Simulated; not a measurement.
A structure of (MgSe)6/(CdSe)6 zinc blende (001) superlattice on MgSe (MgSe and CdSe held in this type, which need not be the stable form) off equilibrium:

```xyz
24
Lattice="4.2393 0.0000 0.0000 0.0000 4.2393 0.0000 0.0000 0.0000 37.0395" Properties=species:S:1:pos:R:3 pbc="T T T"
Mg     0.0000     0.0000     0.0000
Se     2.1197     0.0000     1.4987
Mg     2.1197     2.1197     2.9975
Se     0.0000     2.1197     4.4962
Mg     0.0000     0.0000     5.9949
Se     2.1197     0.0000     7.4936
Mg     2.1197     2.1197     8.9924
Se     0.0000     2.1197    10.4911
Mg     0.0000     0.0000    11.9898
Se     2.1197     0.0000    13.4885
Mg     2.1197     2.1197    14.9872
Se     0.0000     2.1197    16.4860
Cd     0.0000     0.0000    18.0739
Se     2.1197     0.0000    19.6618
Cd     2.1197     2.1197    21.2497
Se     0.0000     2.1197    22.8376
Cd     0.0000     0.0000    24.4255
Se     2.1197     0.0000    26.0134
Cd     2.1197     2.1197    27.6013
Se     0.0000     2.1197    29.1892
Cd     0.0000     0.0000    30.7770
Se     2.1197     0.0000    32.3650
Cd     2.1197     2.1197    33.9528
Se     0.0000     2.1197    35.5408
```

Method: PBE (plane waves to 420 eV, PAW). Scalar-relativistic, without spin–orbit coupling. Its k-point mesh 6×6×1, Fermi–Dirac width 0.01 eV.

Question: What forces act on the atoms (eV/Å, in the order given), and what is the pressure?

Answer: 
```tsv
atom	Fx	Fy	Fz
Mg1	0.000	0.000	-0.038
Se2	0.000	0.000	-0.001
Mg3	0.000	0.000	0.001
Se4	0.000	0.000	0.000
Mg5	0.000	0.000	0.000
Se6	0.000	0.000	0.000
Mg7	0.000	0.000	0.000
Se8	0.000	0.000	0.000
Mg9	0.000	0.000	-0.001
Se10	0.000	0.000	0.001
Mg11	0.000	0.000	0.038
Se12	0.000	0.000	-0.191
Cd13	0.000	0.000	0.015
Se14	0.000	0.000	0.002
Cd15	0.000	0.000	-0.001
Se16	0.000	0.000	-0.001
Cd17	0.000	0.000	0.000
Se18	0.000	0.000	0.000
Cd19	0.000	0.000	0.000
Se20	0.000	0.000	0.001
Cd21	0.000	0.000	0.001
Se22	0.000	0.000	-0.002
Cd23	0.000	0.000	-0.015
Se24	0.000	0.000	0.191
```

Pressure: 1.00 GPa.
